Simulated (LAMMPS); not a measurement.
One set-up with several potentials: 320 Cu atoms arriving one at a time, 3 ps apart with 0.2 eV each, on 1063 to 1079 Å² (by potential) of the (001) face of Cu (fcc) held at 270 K.

Potentials compared:
- EAM-type AlCu.adp: classical MD, pair style adp, file AlCu.adp (LAMMPS); Apostol and Mishin, Phys Rev B 83, 054116 (2011)
- EAM-type AlCu.eam.alloy: classical MD, pair style eam/alloy, file AlCu.eam.alloy (LAMMPS); Cai and Ye, Phys Rev B, 54, 8398-8410 (1996)
- EAM-type CuNi.eam.alloy: classical MD, pair style eam/alloy, file CuNi.eam.alloy (LAMMPS); Onat and Durukanoglu, J Phys Cond Matt, 26, 035404 (2014)
- EAM-type CuZr_mm.eam.fs: classical MD, pair style eam/fs, file CuZr_mm.eam.fs (LAMMPS)
- EAM-type Cu_mishin1.eam.alloy: classical MD, pair style eam/alloy, file Cu_mishin1.eam.alloy (LAMMPS); Mishin, Phys Rev B, 63, 224106 (2001)
- EAM-type Cu_zhou.eam.alloy: classical MD, pair style eam/alloy, file Cu_zhou.eam.alloy (LAMMPS); Zhou et al, Acta Mater, 49, 4005 (2001)
- EAM-type smf7: classical MD, pair style eam, the elements' _smf7.eam files (smf7) (LAMMPS); Foiles, Phys Rev B 32, 7685 (1985)
- EAM-type universal-3 set of Foiles, Baskes and Daw: classical MD, pair style eam, the elements' _u3.eam files (universal-3 set of Foiles, Baskes and Daw) (LAMMPS); Foiles et al, Phys Rev B, 33, 7983 (1986)

```json
[
 {"potential": "EAM-type AlCu.adp", "height": "4.2 Å", "roughness": "0.99 Å"},
 {"potential": "EAM-type AlCu.eam.alloy", "height": "4.2 Å", "roughness": "1.1 Å"},
 {"potential": "EAM-type CuNi.eam.alloy", "height": "4.2 Å", "roughness": "0.99 Å"},
 {"potential": "EAM-type CuZr_mm.eam.fs", "height": "4.4 Å", "roughness": "1.1 Å"},
 {"potential": "EAM-type Cu_mishin1.eam.alloy", "height": "4.4 Å", "roughness": "1.1 Å"},
 {"potential": "EAM-type Cu_zhou.eam.alloy", "height": "4.1 Å", "roughness": "0.90 Å"},
 {"potential": "EAM-type smf7", "height": "4.1 Å", "roughness": "1.1 Å"},
 {"potential": "EAM-type universal-3 set of Foiles, Baskes and Daw", "height": "4.2 Å", "roughness": "1.1 Å"}
]
```

Height is the mean height of the film's top above the old surface, and roughness the rms spread of the tops of 6 × 6 columns. Each potential was run once, so the small differences between rows can be chance and don't rank the potentials.

Caution: growth rates of MD are many orders above those of real deposition.
